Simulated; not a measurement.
Lowest of 10 computed structures of the (100) face of germanium against the chemical potentials of H and Cl, with its surface energy in J/m². Each slab's bottom is built like the top and closed by H; its share is half the symmetric H-closed slab's excess energy. Atoms count from the bulk crystal, ½ H2 and ½ Cl2 at 0 K; no zero-point or thermal terms; pairings within the small cells named, not the largest reconstructions. Small differences also carry the error of unlike k-meshes. Structures: A: 2 pairs of surface atoms bonded, no caps, both pairs tilted the same way (the clean face's alternating tilt lies lower, so A is somewhat too high, and its near tie with B at Δμ(Cl) = -1.9 eV could turn over); B: 2 pairs of surface atoms bonded, Cl on every dangling bond; C: 2 pairs of surface atoms bonded, H on every dangling bond; D: 2 pairs of surface atoms bonded, Cl on a paired Ge at depth 0.0 Å, H on the other 3 dangling bonds.

Level of theory: PBE (plane waves to 420 eV, PAW).

```csv
Δμ(H) (eV),Δμ(Cl) = -2.6 eV,Δμ(Cl) = -2.2 eV,Δμ(Cl) = -1.9 eV,Δμ(Cl) = -1.6 eV,Δμ(Cl) = -1.3 eV
-1.6,A 0.86,A 0.86,B 0.85,B 0.56,B 0.27
-1.3,…,A 0.86,…,B 0.56,B 0.27
-1.0,A 0.86,A 0.86,B 0.85,B 0.56,B 0.27
-0.7,A 0.86,A 0.86,…,B 0.56,B 0.27
-0.4,C 0.76,C 0.76,D 0.76,…,…
```

Question: Complete the blanks.

Answer: 
- -1.3, Δμ(Cl) = -2.6 eV: A 0.86
- -1.3, Δμ(Cl) = -1.9 eV: B 0.85
- -0.7, Δμ(Cl) = -1.9 eV: B 0.85
- -0.4, Δμ(Cl) = -1.6 eV: B 0.56
- -0.4, Δμ(Cl) = -1.3 eV: B 0.27
